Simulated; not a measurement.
The work function (top / bottom face where they differ) in a series of structures.

Cell A: a slab of Mg (hcp, P6₃/mmc) cut along (0001), 24 atoms, hexagonal cell of 6.39 Å (35.4 Å²), symmetry P-3m1 within 0.02 Å, 13.1 Å thick under 16 Å of vacuum, in-plane vectors held at the crystal's; planes from bottom to top: Mg4 × 6; all atoms within 0.5 Å of the crystal's sites, so no reconstruction; spin state with PBE: run without spin, k-point mesh 9×9×1.
```xyz
24
Lattice="6.3904 0.0000 0.0000 -3.1952 5.5342 0.0000 0.0000 0.0000 28.9916" Properties=species:S:1:pos:R:3 pbc="T T T"
Mg     0.0000     1.8447     7.9700
Mg     1.5976     0.9224    10.5996
Mg     0.0000     1.8447    13.2011
Mg     1.5976     0.9224    15.7905
Mg     0.0000     1.8447    18.3920
Mg     1.5976     0.9224    21.0217
Mg    -1.5976     4.6119     7.9700
Mg     0.0000     3.6895    10.5996
Mg    -1.5976     4.6119    13.2011
Mg     0.0000     3.6895    15.7905
Mg    -1.5976     4.6119    18.3920
Mg     0.0000     3.6895    21.0217
Mg     3.1952     1.8447     7.9700
Mg     4.7928     0.9224    10.5996
Mg     3.1952     1.8447    13.2011
Mg     4.7928     0.9224    15.7905
Mg     3.1952     1.8447    18.3920
Mg     4.7928     0.9224    21.0217
Mg     1.5976     4.6119     7.9700
Mg     3.1952     3.6895    10.5996
Mg     1.5976     4.6119    13.2011
Mg     3.1952     3.6895    15.7905
Mg     1.5976     4.6119    18.3920
Mg     3.1952     3.6895    21.0217
```

Cell B: a slab of Al (fcc, Fm-3m) cut along (111), 24 atoms, hexagonal cell of 5.71 Å (28.3 Å²), symmetry P-3m1 within 0.02 Å, 11.7 Å thick under 16 Å of vacuum, in-plane vectors held at the crystal's; planes from bottom to top: Al4 × 6; all atoms within 0.5 Å of the crystal's sites, so no reconstruction; spin state with PBE: run without spin, k-point mesh 9×9×1.
```
Al
1.0
    5.71499     0.00000     0.00000
    2.85750     4.94933     0.00000
    0.00000     0.00000    27.66568
Al
24
Cartesian
  4.28625   0.82489   7.98144
  4.28625   4.12444  10.33652
  7.14374   2.47466  12.66248
  4.28625   0.82489  15.00320
  4.28625   4.12444  17.32916
  1.42875   2.47466  19.68424
  5.71499   3.29955   7.98144
  2.85750   1.64978  10.33652
  5.71499   0.00000  12.66248
  5.71499   3.29955  15.00320
  2.85750   1.64978  17.32916
  0.00000   0.00000  19.68424
  1.42875   0.82489   7.98144
  7.14374   4.12444  10.33652
  4.28625   2.47466  12.66248
  1.42875   0.82489  15.00320
  7.14374   4.12444  17.32916
  4.28625   2.47466  19.68424
  2.85750   3.29955   7.98144
  5.71499   1.64978  10.33652
  2.85750   0.00000  12.66248
  2.85750   3.29955  15.00320
  5.71499   1.64978  17.32916
  2.85750   0.00000  19.68424
```

Cell C: a slab of Y (hcp, P6₃/mmc) cut along (0001), 24 atoms, hexagonal cell of 7.30 Å (46.2 Å²), symmetry P-3m1 within 0.02 Å, 14.1 Å thick under 16 Å of vacuum, in-plane vectors held at the crystal's; planes from bottom to top: Y4 × 6; all atoms within 0.5 Å of the crystal's sites, so no reconstruction; spin state with PBE: run without spin, k-point mesh 7×7×1.
```xyz
24
Lattice="7.3050 0.0000 0.0000 -3.6525 6.3263 0.0000 0.0000 0.0000 30.2576" Properties=species:S:1:pos:R:3 pbc="T T T"
Y      0.0000     2.1088     8.0616
Y      1.8262     1.0544    10.8329
Y      0.0000     2.1088    13.7042
Y      1.8262     1.0544    16.5534
Y      0.0000     2.1088    19.4247
Y      1.8262     1.0544    22.1960
Y     -1.8262     5.2719     8.0616
Y      0.0000     4.2175    10.8329
Y     -1.8262     5.2719    13.7042
Y      0.0000     4.2175    16.5534
Y     -1.8262     5.2719    19.4247
Y      0.0000     4.2175    22.1960
Y      3.6525     2.1088     8.0616
Y      5.4787     1.0544    10.8329
Y      3.6525     2.1088    13.7042
Y      5.4787     1.0544    16.5534
Y      3.6525     2.1088    19.4247
Y      5.4787     1.0544    22.1960
Y      1.8262     5.2719     8.0616
Y      3.6525     4.2175    10.8329
Y      1.8262     5.2719    13.7042
Y      3.6525     4.2175    16.5534
Y      1.8262     5.2719    19.4247
Y      3.6525     4.2175    22.1960
```

Cell D: a slab of LaB6 (Pm-3m) cut along (100), 88 atoms, square cell of 8.31 Å (69.0 Å²), symmetry P4/mmm within 0.02 Å, 11.9 Å thick under 17 Å of vacuum, in-plane vectors held at the crystal's; planes from bottom to top: La4B4 | B16 | B4 | La4 | B4 | B16 | B4 | La4 | B4 | B16 | La4B4; all atoms within 0.5 Å of the crystal's sites, so no reconstruction; spin state with PBE: run without spin, k-point mesh 3×3×1.
```yaml
crystal:
  lattice:
    - [8.30950, 0.00000, 0.00000]
    - [0.00000, 8.30950, 0.00000]
    - [0.00000, 0.00000, 28.46426]
  atoms:
    - { symbol: La, position: [0.00000, 0.00000, 0.29178] }
    - { symbol: B, position: [0.39990, 0.25000, 0.35339] }
    - { symbol: B, position: [0.10010, 0.25000, 0.35339] }
    - { symbol: B, position: [0.25000, 0.39990, 0.35339] }
    - { symbol: B, position: [0.25000, 0.10010, 0.35339] }
    - { symbol: B, position: [0.25000, 0.25000, 0.39778] }
    - { symbol: B, position: [0.25000, 0.25000, 0.30714] }
    - { symbol: La, position: [0.00000, 0.00000, 0.42512] }
    - { symbol: B, position: [0.39994, 0.25000, 0.50000] }
    - { symbol: B, position: [0.10006, 0.25000, 0.50000] }
    - { symbol: B, position: [0.25000, 0.39994, 0.50000] }
    - { symbol: B, position: [0.25000, 0.10006, 0.50000] }
    - { symbol: B, position: [0.25000, 0.25000, 0.54380] }
    - { symbol: B, position: [0.25000, 0.25000, 0.45620] }
    - { symbol: La, position: [0.00000, 0.00000, 0.57488] }
    - { symbol: B, position: [0.39990, 0.25000, 0.64661] }
    - { symbol: B, position: [0.10010, 0.25000, 0.64661] }
    - { symbol: B, position: [0.25000, 0.39990, 0.64661] }
    - { symbol: B, position: [0.25000, 0.10010, 0.64661] }
    - { symbol: B, position: [0.25000, 0.25000, 0.69286] }
    - { symbol: B, position: [0.25000, 0.25000, 0.60222] }
    - { symbol: La, position: [0.00000, 0.50000, 0.29178] }
    - { symbol: B, position: [0.39990, 0.75000, 0.35339] }
    - { symbol: B, position: [0.10010, 0.75000, 0.35339] }
    - { symbol: B, position: [0.25000, 0.89990, 0.35339] }
    - { symbol: B, position: [0.25000, 0.60010, 0.35339] }
    - { symbol: B, position: [0.25000, 0.75000, 0.39778] }
    - { symbol: B, position: [0.25000, 0.75000, 0.30714] }
    - { symbol: La, position: [0.00000, 0.50000, 0.42512] }
    - { symbol: B, position: [0.39994, 0.75000, 0.50000] }
    - { symbol: B, position: [0.10006, 0.75000, 0.50000] }
    - { symbol: B, position: [0.25000, 0.89994, 0.50000] }
    - { symbol: B, position: [0.25000, 0.60006, 0.50000] }
    - { symbol: B, position: [0.25000, 0.75000, 0.54380] }
    - { symbol: B, position: [0.25000, 0.75000, 0.45620] }
    - { symbol: La, position: [0.00000, 0.50000, 0.57488] }
    - { symbol: B, position: [0.39990, 0.75000, 0.64661] }
    - { symbol: B, position: [0.10010, 0.75000, 0.64661] }
    - { symbol: B, position: [0.25000, 0.89990, 0.64661] }
    - { symbol: B, position: [0.25000, 0.60010, 0.64661] }
    - { symbol: B, position: [0.25000, 0.75000, 0.69286] }
    - { symbol: B, position: [0.25000, 0.75000, 0.60222] }
    - { symbol: La, position: [0.50000, 0.00000, 0.29178] }
    - { symbol: B, position: [0.89990, 0.25000, 0.35339] }
    - { symbol: B, position: [0.60010, 0.25000, 0.35339] }
    - { symbol: B, position: [0.75000, 0.39990, 0.35339] }
    - { symbol: B, position: [0.75000, 0.10010, 0.35339] }
    - { symbol: B, position: [0.75000, 0.25000, 0.39778] }
    - { symbol: B, position: [0.75000, 0.25000, 0.30714] }
    - { symbol: La, position: [0.50000, 0.00000, 0.42512] }
    - { symbol: B, position: [0.89994, 0.25000, 0.50000] }
    - { symbol: B, position: [0.60006, 0.25000, 0.50000] }
    - { symbol: B, position: [0.75000, 0.39994, 0.50000] }
    - { symbol: B, position: [0.75000, 0.10006, 0.50000] }
    - { symbol: B, position: [0.75000, 0.25000, 0.54380] }
    - { symbol: B, position: [0.75000, 0.25000, 0.45620] }
    - { symbol: La, position: [0.50000, 0.00000, 0.57488] }
    - { symbol: B, position: [0.89990, 0.25000, 0.64661] }
    - { symbol: B, position: [0.60010, 0.25000, 0.64661] }
    - { symbol: B, position: [0.75000, 0.39990, 0.64661] }
    - { symbol: B, position: [0.75000, 0.10010, 0.64661] }
    - { symbol: B, position: [0.75000, 0.25000, 0.69286] }
    - { symbol: B, position: [0.75000, 0.25000, 0.60222] }
    - { symbol: La, position: [0.50000, 0.50000, 0.29178] }
    - { symbol: B, position: [0.89990, 0.75000, 0.35339] }
    - { symbol: B, position: [0.60010, 0.75000, 0.35339] }
    - { symbol: B, position: [0.75000, 0.89990, 0.35339] }
    - { symbol: B, position: [0.75000, 0.60010, 0.35339] }
    - { symbol: B, position: [0.75000, 0.75000, 0.39778] }
    - { symbol: B, position: [0.75000, 0.75000, 0.30714] }
    - { symbol: La, position: [0.50000, 0.50000, 0.42512] }
    - { symbol: B, position: [0.89994, 0.75000, 0.50000] }
    - { symbol: B, position: [0.60006, 0.75000, 0.50000] }
    - { symbol: B, position: [0.75000, 0.89994, 0.50000] }
    - { symbol: B, position: [0.75000, 0.60006, 0.50000] }
    - { symbol: B, position: [0.75000, 0.75000, 0.54380] }
    - { symbol: B, position: [0.75000, 0.75000, 0.45620] }
    - { symbol: La, position: [0.50000, 0.50000, 0.57488] }
    - { symbol: B, position: [0.89990, 0.75000, 0.64661] }
    - { symbol: B, position: [0.60010, 0.75000, 0.64661] }
    - { symbol: B, position: [0.75000, 0.89990, 0.64661] }
    - { symbol: B, position: [0.75000, 0.60010, 0.64661] }
    - { symbol: B, position: [0.75000, 0.75000, 0.69286] }
    - { symbol: B, position: [0.75000, 0.75000, 0.60222] }
    - { symbol: La, position: [0.00000, 0.00000, 0.70822] }
    - { symbol: La, position: [0.00000, 0.50000, 0.70822] }
    - { symbol: La, position: [0.50000, 0.00000, 0.70822] }
    - { symbol: La, position: [0.50000, 0.50000, 0.70822] }
```

Cell E: a slab of W (bcc, Im-3m) cut along (110), 24 atoms, oblique cell of 5.51 × 9.00 Å (28.7 Å²), symmetry Cmme within 0.02 Å, 11.1 Å thick under 16 Å of vacuum, in-plane vectors held at the crystal's; planes from bottom to top: W4 × 6; all atoms within 0.5 Å of the crystal's sites, so no reconstruction; spin state with PBE: run without spin, k-point mesh 15×9×1.
```
CELL_PARAMETERS angstrom
      5.51434     0.00000     0.00000
     -7.35245     5.19897     0.00000
      0.00000     0.00000    27.25609
ATOMIC_POSITIONS crystal
  W  0.00000 0.00000 0.29632
  W  0.00000 0.75000 0.37586
  W  0.00000 0.50000 0.45876
  W  0.00000 0.25000 0.54124
  W  0.00000 0.00000 0.62414
  W  0.00000 0.75000 0.70368
  W  0.00000 0.50000 0.29632
  W  0.00000 0.25000 0.37586
  W  0.00000 0.00000 0.45876
  W  0.00000 0.75000 0.54124
  W  0.00000 0.50000 0.62414
  W  0.00000 0.25000 0.70368
  W  0.50000 0.00000 0.29632
  W  0.50000 0.75000 0.37586
  W  0.50000 0.50000 0.45876
  W  0.50000 0.25000 0.54124
  W  0.50000 0.00000 0.62414
  W  0.50000 0.75000 0.70368
  W  0.50000 0.50000 0.29632
  W  0.50000 0.25000 0.37586
  W  0.50000 0.00000 0.45876
  W  0.50000 0.75000 0.54124
  W  0.50000 0.50000 0.62414
  W  0.50000 0.25000 0.70368
```

Plane-wave PAW calculations with the program, its default PAW set, cutoff 420 eV. The structures are at rest with PBE, within the held lattices. Neutral cells; Fermi-Dirac smearing of at most 0.10 eV in the solids, energies taken to zero width. Larger cells are relaxed from a start prepared with the learned potential CHGNet, till forces fall under 0.03 eV/Å, which some starts already meet. The structures are the rest points that the relaxations reached, not proven lowest. Spin-orbit coupling is left out. Values are for these cell sizes. A dispersion term ran beside these levels; it doesn't touch the electrons. Vacuum level less Fermi level; the slabs are metallic.

Task: What does PBE give for the work function (top / bottom face where they differ) of each cell (eV)?

Result: 
```tsv
system	PBE
A	3.71
B	4.04
C	3.35
D	2.07
E	4.80
```

With PBE the top face's value is lowest for D and highest for E.
